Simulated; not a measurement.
## KCl: response to strain

The parent structure is KCl in the rock salt structure (space group Fm-3m, No. 225; a = 6.381 Å).

Strains are applied to the cell and any free atomic positions relax.

Level of theory: DFT with PBE, PAW potentials and a 420 eV plane-wave cutoff, without spin-orbit coupling.

Candidates:
(a) isotropic strain −0.50 %
(b) isotropic strain −3.00 %
(c) isotropic strain +1.00 %
(d) isotropic strain −2.50 %

Notes on the quantities. energy relative to the base: free energy F.

Order them by energy relative to the base, highest first.

(b) isotropic strain −3.00 % (+15 meV/atom), (d) isotropic strain −2.50 % (+10 meV/atom), (c) isotropic strain +1.00 % (+1.4 meV/atom), (a) isotropic strain −0.50 % (+0.4 meV/atom)

Stability against distortions was not tested.
